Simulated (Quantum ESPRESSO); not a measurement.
Input and output of a self-consistent single point for Zr3Ag (P4/mmm, 4 atoms in the cell) (Quantum ESPRESSO)

Method: PBEsol, GBRV 1.5 ultrasoft (PBESOL) pseudopotentials (plane waves; Quantum ESPRESSO).

Input as run:

```fortran
&control
   calculation = 'scf',
   prefix = 'Zr3Ag',
   outdir = './tmp/',
   pseudo_dir = './',
   tprnfor = .true.,
   tstress = .true.,
/
&system
   ibrav = 0,
   nat = 4,
   ntyp = 2,
   ecutwfc = 40,
   ecutrho = 320,
   occupations = 'smearing',
   smearing = 'cold',
   degauss = 0.0036749,
/
&electrons
   conv_thr = 1.0d-10,
/
ATOMIC_SPECIES
Ag   107.8682  ag_pbesol_v1.4.uspp.F.UPF
Zr    91.2240  zr_pbesol_v1.uspp.F.UPF
CELL_PARAMETERS bohr
   8.628489485     0.000000000     0.000000000
   0.000000000     8.628489485     0.000000000
   0.000000000     0.000000000     7.532448333
ATOMIC_POSITIONS alat
Ag    0.000000000    0.000000000    0.000000000
Zr    0.500000000    0.500000000    0.000000000
Zr    0.000000000    0.500000000    0.436487078
Zr    0.500000000    0.000000000    0.436487078
K_POINTS automatic
9 9 10  0 0 0
```

Log, with long lists cut:

```
     Message from routine setup:
     using ibrav=0 with symmetry is DISCOURAGED, use correct ibrav instead
     G-vector sticks info
     --------------------
     sticks:   dense  smooth     PW     G-vecs:    dense   smooth      PW
     Sum        1893     949    293                54175    19083    3205

     bravais-lattice index     =            0
     lattice parameter (alat)  =       8.6285  a.u.
     unit-cell volume          =     560.7970 (a.u.)^3
     number of atoms/cell      =            4
     number of atomic types    =            2
     number of electrons       =        55.00
     number of Kohn-Sham states=           34
     kinetic-energy cutoff     =      40.0000  Ry
     charge density cutoff     =     320.0000  Ry
     scf convergence threshold =      1.0E-10
     mixing beta               =       0.7000
     number of iterations used =            8  plain     mixing
     Exchange-correlation= SLA  PW   PSX  PSC
                           (   1   4  10   8   0   0   0)

     crystal axes: (cart. coord. in units of alat)
               a(1) = (   1.000000   0.000000   0.000000 )
               a(2) = (   0.000000   1.000000   0.000000 )
               a(3) = (   0.000000   0.000000   0.872974 )

     reciprocal axes: (cart. coord. in units 2 pi/alat)
               b(1) = (  1.000000  0.000000  0.000000 )
               b(2) = (  0.000000  1.000000  0.000000 )
               b(3) = (  0.000000  0.000000  1.145509 )

     ./ag_pbesol_v1.4.uspp.F.UPF
     Pseudo is Ultrasoft + core correction, Zval = 19.0
     Using radial grid of  887 points,  6 beta functions with:
     Q(r) pseudized with  6 coefficients,  rinner =    1.300   1.300   1.300
                                                       1.300   1.300

     ./zr_pbesol_v1.uspp.F.UPF
     Pseudo is Ultrasoft + core correction, Zval = 12.0
     Using radial grid of  887 points,  6 beta functions with:
     Q(r) pseudized with  6 coefficients,  rinner =    1.200   1.200   1.200
                                                       1.200   1.200

     atomic species   valence    mass     pseudopotential
     Ag               19.00   107.86820     Ag( 1.00)
     Zr               12.00    91.22400     Zr( 1.00)

     16 Sym. Ops., with inversion, found

   Cartesian axes

     site n.     atom                  positions (alat units)
         1        Ag     tau(   1) = (   0.0000000   0.0000000   0.0000000  )
         2        Zr     tau(   2) = (   0.5000000   0.5000000   0.0000000  )
         3        Zr     tau(   3) = (   0.0000000   0.5000000   0.4364871  )
         4        Zr     tau(   4) = (   0.5000000   0.0000000   0.4364871  )

     number of k points=    90  Marzari-Vanderbilt smearing, width (Ry)=  0.0037
                       cart. coord. in units 2pi/alat
        k(    1) = (   0.0000000   0.0000000   0.0000000), wk =   0.0024691
        k(    2) = (   0.0000000   0.0000000   0.1145509), wk =   0.0049383
        k(    3) = (   0.0000000   0.0000000   0.2291019), wk =   0.0049383
   [... 87 lines left out ...]

     Dense  grid:    54175 G-vectors     FFT dimensions: (  50,  50,  45)

     Smooth grid:    19083 G-vectors     FFT dimensions: (  36,  36,  32)

     Initial potential from superposition of free atoms

     starting charge      54.4940, renormalised to      55.0000

     negative rho (up, down):  1.812E-01 0.000E+00

     Self-consistent Calculation

     iteration #  1     ecut=    40.00 Ry     beta= 0.70
     Davidson diagonalization with overlap
     ethr =  1.00E-02,  avg # of iterations =  2.0

     negative rho (up, down):  1.794E-01 0.000E+00

     total energy              =    -590.29597587 Ry
     estimated scf accuracy    <       3.59813584 Ry

     iteration #  2     ecut=    40.00 Ry     beta= 0.70
     Davidson diagonalization with overlap
     ethr =  6.54E-03,  avg # of iterations =  3.0

     negative rho (up, down):  1.802E-01 0.000E+00

     total energy              =    -591.93552036 Ry
     estimated scf accuracy    <      10.90789531 Ry

     iteration #  3     ecut=    40.00 Ry     beta= 0.70
     Davidson diagonalization with overlap
     ethr =  6.54E-03,  avg # of iterations =  2.5

     negative rho (up, down):  1.814E-01 0.000E+00

     total energy              =    -592.91241638 Ry
     estimated scf accuracy    <       0.86355297 Ry

   [... 8 blocks of this kind left out ...]

     iteration # 12     ecut=    40.00 Ry     beta= 0.70
     Davidson diagonalization with overlap
     ethr =  3.17E-11,  avg # of iterations =  2.1

     negative rho (up, down):  1.819E-01 0.000E+00

     total energy              =    -592.93797638 Ry
     estimated scf accuracy    <          3.6E-10 Ry

     iteration # 13     ecut=    40.00 Ry     beta= 0.70
     Davidson diagonalization with overlap
     ethr =  6.61E-13,  avg # of iterations =  3.0

     negative rho (up, down):  1.819E-01 0.000E+00

     End of self-consistent calculation

          k = 0.0000 0.0000 0.0000 (  2431 PWs)   bands (ev):

   -77.0017 -40.4746 -40.4681 -40.4681 -33.2324 -33.0940 -32.8633 -11.6873
   -11.6873 -11.5700 -11.1663 -11.1352 -11.1352 -10.6900 -10.6900 -10.6576
     9.0816   9.9061   9.9966  10.2301  10.2544  10.2544  11.7295  14.3537
    14.3815  14.3815  14.4165  15.0823  17.3768  17.3768  18.5296  18.5296
    18.7606  19.2047

          k = 0.0000 0.0000 0.1146 (  2427 PWs)   bands (ev):

   -77.0017 -40.4747 -40.4680 -40.4680 -33.2279 -33.0938 -32.8674 -11.6699
   -11.6699 -11.5574 -11.1726 -11.1341 -11.1341 -10.7108 -10.7108 -10.6855
     9.2148   9.9613  10.0407  10.2508  10.2780  10.2780  11.8476  14.3580
    14.4074  14.4074  14.5131  14.9968  16.9871  16.9871  18.6247  18.8093
    18.8093  19.2002

   [... 88 blocks of this kind left out ...]

     the Fermi energy is    15.2193 ev

!    total energy              =    -592.93797638 Ry
     estimated scf accuracy    <          9.2E-11 Ry
     smearing contrib. (-TS)   =       0.00018449 Ry
     internal energy E=F+TS    =    -592.93816087 Ry

     The total energy is F=E-TS. E is the sum of the following terms:
     one-electron contribution =    -209.16037397 Ry
     hartree contribution      =     128.30570376 Ry
     xc contribution           =     -81.72102751 Ry
     ewald contribution        =    -430.36246315 Ry

     convergence has been achieved in  13 iterations

     negative rho (up, down):  1.819E-01 0.000E+00

     Forces acting on atoms (cartesian axes, Ry/au):

     atom    1 type  1   force =     0.00000000    0.00000000    0.00000000
   [... zero for the other atoms too ...]

     Total force =     0.000000     Total SCF correction =     0.000000

     negative rho (up, down):  1.819E-01 0.000E+00
          total   stress  (Ry/bohr**3)                   (kbar)     P=      -20.74
  -0.00021205   0.00000000   0.00000000          -31.19        0.00        0.00
   0.00000000  -0.00021205   0.00000000            0.00      -31.19        0.00
   0.00000000   0.00000000   0.00000118            0.00        0.00        0.17

   JOB DONE.
```

The run converged in 13 iterations.

The starting cell comes from a database of published, mostly measured structures (it also holds non-ambient and calculated ones), without a prior relaxation at this level.

Cost on one core of a shared machine: roughly 3 min.
